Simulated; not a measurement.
Quick settings and what they miss: SrAg₅ (P1, 6 atoms in the cell)

Self-consistent single point.

```
CELL_PARAMETERS angstrom
      5.71045     0.00000     0.00000
     -2.85522     4.94540     0.00000
      0.00000     0.00000     4.60490
ATOMIC_POSITIONS crystal
  Sr 0.00002 0.99633 0.00022
  Ag 0.66734 0.33539 0.99320
  Ag 0.33152 0.66946 0.99658
  Ag 0.49689 0.99708 0.49503
  Ag 0.49576 0.49579 0.50814
  Ag 0.00847 0.50594 0.50684
```

Level of theory: PBEsol, default PAW files made with PBE (plane waves).

Base settings: basis.ecutwfc = 420 eV; kpoints.mp_grid.grid = 5 5 5; hamiltonian.xc = pbesol; hamiltonian.pseudopotentials = {kind: paw} (the program's default PAW files); scf.occupations.method = cold; scf.occupations.width = 0.05 eV.

Tight run (finer mesh or higher cutoff; not a proven limit): basis.ecutwfc: 420 eV → 590 eV; kpoints.mp_grid.grid: 5 5 5 → 7 7 7; scf.convergence.dr2_threshold: default (1e-07 eV) → 1e-09 eV. It gave Fermi level (on the code's own zero) 13.45 eV; pressure -2.48 GPa; largest force (vector length) 0.457 eV/Å.

Quick runs, as changes from the base:
- A: the base itself
- B: basis.ecutwfc: 420 eV → 335 eV; kpoints.mp_grid.grid: 5 5 5 → 2 2 2
- C: basis.ecutwfc: 420 eV → 295 eV; kpoints.mp_grid.grid: 5 5 5 → 4 4 4; kpoints.mp_grid.shift: default → 0.5 0.5 0.5
- D: basis.ecutwfc: 420 eV → 250 eV; kpoints.mp_grid.grid: 5 5 5 → 3 3 3; scf.occupations.method: cold → gaussian; scf.occupations.width: 0.05 eV → 0.272 eV; scf.convergence.dr2_threshold: default (1e-07 eV) → 0.001 eV
- E: basis.ecutwfc: 420 eV → 210 eV; kpoints.mp_grid.grid: 5 5 5 → 2 2 2; hamiltonian.xc: pbesol → lda; scf.occupations.method: cold → fermi_dirac; scf.occupations.width: 0.05 eV → 0.272 eV; kpoints.mp_grid.shift: default → 0.5 0.5 0.5 [LDA (PW92)]
- F: basis.ecutwfc: 420 eV → 250 eV; kpoints.mp_grid.grid: 5 5 5 → 1 1 1; hamiltonian.xc: pbesol → lda [LDA (PW92)]

Energies are extrapolated to zero smearing width, which holds to low order in the width alone.

Dashes: energy of E, F, another energy zero.

† marks runs with another functional, U, potentials or spin treatment: their distance from the tight run is not a convergence error alone.

The count of work is k-points × plane waves × bands × iterations; it is no time. 

Pressures in the table are the program's without its Pulay estimate, at a fixed set of plane waves; the tight run's value above holds the estimate.

The starting cell comes from a database of computed structures (which also holds hypothetical and non-ambient phases and stackings), without a prior relaxation at this level. Its atoms were displaced at random from the sites of space group no. 191.

```tsv
run	energy less tight (meV/atom)	pressure less tight (GPa)	largest miss in a force vector (eV/Å)	count of work / tight
A	14.4	0.08	0.023	0.18
B	9.4	-0.28	0.017	0.016
C	134.0	-9.78	0.041	0.065
D	1153.0	-59.31	0.144	0.013
E†	–	-243.26	0.654	0.0047
F†	–	-55.02	0.926	0.0068
```

Among the runs at the tight run's level, the energy misses run from 9.4 to 1153.0 meV/atom.

Keys are those of the program.
